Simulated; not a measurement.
Worked calculations on one periodic cell of amorphous Si₂₄O₄₇H₂: Si24O47H2, 73 atoms, volume 1057.2 Å³, made by a melt-quench on the CHGNet potential and relaxed with DFT. O atoms were pushed apart under 1.9 Å during the dynamics, to hinder bonds among them. It is a model cell: composition and starting density were chosen by hand, and all elements were melted together. Cycles of charging were run to anneal it. All values below come from PBE, scalar-relativistic without spin-orbit coupling (plane waves to 420 eV, PAW). Sampling: a 2×2×2 Γ-centred mesh; Fermi-Dirac width 0.02 eV; no spin polarisation. Its volume was held where the quench left it, its shape was free, and it stands at a mean pressure of 0.2 GPa with stress components up to 0.2 GPa; the relaxation ran on the zone centre alone. Its density went from a set 2.24 to 2.24 g/cm³. The cell is small and was quenched far faster than a real film, so it is one sample of the glass.

Task: Count formal charges (Si +4, O -2, H +1). What does the count lead one to expect at the Fermi level, and what does the calculation give?

Result: 24 × (+4) + 47 × (-2) + 2 × (+1) = +4. 4 electrons are left on cation states, in cation-cation bonds, defect levels or the conduction band. On this mesh the highest filled and lowest empty level lie 1.07 eV apart, which parts defect or band states and needn't be the band gap.

Four energies for an added electron at PBE on the zone centre alone (charged cells in a uniform background, spin-polarised): neutral at the neutral geometry -42028.264 eV; charged at the neutral geometry -42021.826 eV; charged and relaxed -42021.872 eV; neutral at the charged geometry -42028.200 eV.

Task: Find the two relaxation energies and their sum, the reorganisation energy.

Result: On charging: -42021.826 − (-42021.872) = 0.046 eV. On discharging: -42028.200 − (-42028.264) = 0.064 eV. The sum is 0.110 eV. The carrier's level spreads over 52 of the 73 atoms' worth, more than a fifth of the atoms or a third of the atoms of its main element (six at least), and the sum is small, so it counts as a band carrier, whose relaxation energy shrinks as the cell grows. PBE's self-interaction favours spread-out carriers, so a hybrid can localise more.
